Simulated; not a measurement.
How the lattice constant a of W2N (model structure, started from the Cu2Sb type and relaxed to the higher symmetry P4/mmm, No. 123; run in a cell of 6 atoms, while a is that of the primitive cell, half as large) moves with the method

No measured value is used here.

| level (code) | value (Å) |
|---|---|
| PBE | 2.987 |
| PBEsol | 2.959 |
| PBE-D3(BJ) | 2.966 |

The crystal itself was run without spin with PBE, PBEsol, PBE-D3(BJ); a magnetic state was not tried in these runs. Density-functional levels without +SOC have no spin–orbit coupling. PBE, PBEsol, PBE-D3(BJ): the run has no spin polarisation, so it can have missed a magnetic state. The program's density-functional and Hartree–Fock values are scalar-relativistic unless marked +SOC, with PAW data made under PBE.

A model structure was made by putting elements into a prototype or built by hand; it is no filed structure, need not be a known phase, and can be a saddle point held by its symmetry.

The program is a code for electronic structure.
